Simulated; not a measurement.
# W: element substitutions

Take W in the bcc (W type) structure (space group Im-3m, No. 229) as the base.

```
W
1.0
   -1.58463     1.58463     1.58463
    1.58463    -1.58463     1.58463
    1.58463     1.58463    -1.58463
W
1
Cartesian
  0.00000   0.00000   0.00000
```

Each row replaces one element on all its sites; cell and atoms are relaxed.

The values are results of r2SCAN, no SOC, not measurements.

Candidates:
(a) W → Os
(b) W → Re
(c) W → Ta
(d) W → Ge

For the base:

The volume per atom is 15.92 Å³.

Task: Order them by volume per atom, lowest first.

Result: (a) W → Os (14.47 Å³), (b) W → Re (14.83 Å³), (c) W → Ta (18.05 Å³), (d) W → Ge (18.68 Å³)

Relaxations started from symmetric cells, and stability against distortions was not tested. As relaxed here, Os is a hypothetical phase, not in the database extracts checked. For Re and Ge in this form, whether it has been made was not checked. All final runs are without spin polarisation. This is not the structure that Re has at room temperature and ambient pressure. This is not the structure that Ge has at room temperature and ambient pressure.
